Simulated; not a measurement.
Consider a 16-atom cell of (Pb,Sn)(Se,Te) started in the rock salt structure, site fractions Pb 0.750, Sn 0.250, Se 0.500, Te 0.500, short-range order -0.11 among the nearest Pb/Sn sites and -0.17 among the nearest Se/Te sites (0 is random, a negative value favours unlike neighbours), space group P1 at the end. Its start:

```xyz
16
Lattice="0.0001 6.3482 6.3454 6.3472 0.0008 6.3446 6.3472 6.3474 0.0009" Properties=species:S:1:pos:R:3 pbc="T T T"
Sn     0.1092    -0.0028    -0.1058
Pb     3.1722     3.0771     0.0001
Pb     3.2618    -0.0033     3.0843
Pb     6.3475     3.0781     3.1752
Sn     0.0001     3.2744     3.1760
Pb     3.0792     6.3441     3.2674
Pb     3.1722     3.2714     6.3447
Pb     6.2460     6.3458     6.4459
Se     3.1268     3.1750     3.1727
Te     6.3496     6.3858     3.1318
Te     6.3493     3.1316     6.3841
Te     9.5639     6.3480     6.3425
Se     3.1241     6.3481     6.3444
Te     6.3490     9.5716     6.2990
Se     6.3481     6.3104     9.5649
Se     9.5676     9.5235     9.5182
```

The mixing enthalpy is taken against the end members in the rock salt type (which need not be the stable form of SnSe), relaxed in the same cell and mesh, with SnSe and SnTe held in the symmetric form, which may not be a minimum.

These are PBE (plane waves to 420 eV, PAW) values and carry that method's errors. No spin–orbit coupling; with elements this heavy it can move edges by tenths of an eV. Its k-point mesh 4×4×4, Fermi–Dirac width 0.01 eV.

```tsv
end member	weight	volume per atom (Å³)
PbSe	0.375	30.12
PbTe	0.375	35.51
SnSe	0.125	27.82
SnTe	0.125	32.92
```

Predict the alloy's volume, bond lengths, mixing enthalpy and gap.

volume per atom: 32.16 Å³
Pb–Se bonds: 3.159 Å on average, from 3.109 to 3.222 (19)
Pb–Te bonds: 3.230 Å on average, from 3.180 to 3.285 (17)
Sn–Te bonds: 3.180 Å on average, from 3.140 to 3.229 (7)
Se–Sn bonds: 3.097 Å on average, from 3.061 to 3.146 (5)
mixing enthalpy per site of the first mixed sublattice: 41 meV
departure of the mean lattice parameter from Vegard's line: under 0.15 %, inside the noise of the relaxations
PBE gap over the mesh and listed points off it: closed or nearly so (for this small repeated cell: it folds the L valleys onto Γ, where its one arrangement of atoms can split them and narrow the gap, so a truly random alloy may differ)
